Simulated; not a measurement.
Reference: CdSe (P6_3mc), PBE with spin-orbit coupling, rigid bands (plane waves, PAW); axes and stresses refer to this cell.

```
CELL_PARAMETERS angstrom
      4.30156     0.00000     0.00000
     -2.15078     3.72526     0.00000
      0.00000     0.00000     7.02198
ATOMIC_POSITIONS crystal
  Cd 0.33333 0.66667 0.99967
  Cd 0.66667 0.33333 0.49967
  Se 0.33333 0.66667 0.37533
  Se 0.66667 0.33333 0.87533
```

The Seebeck coefficient, n-type 1e19 cm⁻³ is -53 μV/K and the hole conductivity mass is 0.96 mₑ. The hole mass along x comes out as 0.88 mₑ.

Change: hydrostatic pressure of -2.1 GPa (compression positive). What happens to Seebeck coefficient, n-type 1e19 cm⁻³, hole conductivity mass, hole mass along x?

Seebeck coefficient, n-type 1e19 cm⁻³ falls in size to -50 μV/K; hole conductivity mass grows to 1.04 mₑ; hole mass along x rises to 0.97 mₑ.

Change: hydrostatic pressure of 0.7 GPa (compression positive). What happens to Seebeck coefficient, n-type 1e19 cm⁻³, hole conductivity mass, hole mass along x?

Seebeck coefficient, n-type 1e19 cm⁻³ moves little, to -54 μV/K; hole conductivity mass moves little, to 0.94 mₑ; hole mass along x moves little, to 0.86 mₑ.

Masses are for dilute carriers at 300 K, harmonic means over directions unless an axis is named. Seebeck coefficients are for the stated density at 300 K, with one relaxation time for all states and whether or not that doping can be reached. Cells and atoms were relaxed with PBEsol, and the bands are PBE on those cells. Stresses and pressures are the targets of the PBEsol relaxation.  The structure type is held under load, also where the real crystal would transform.
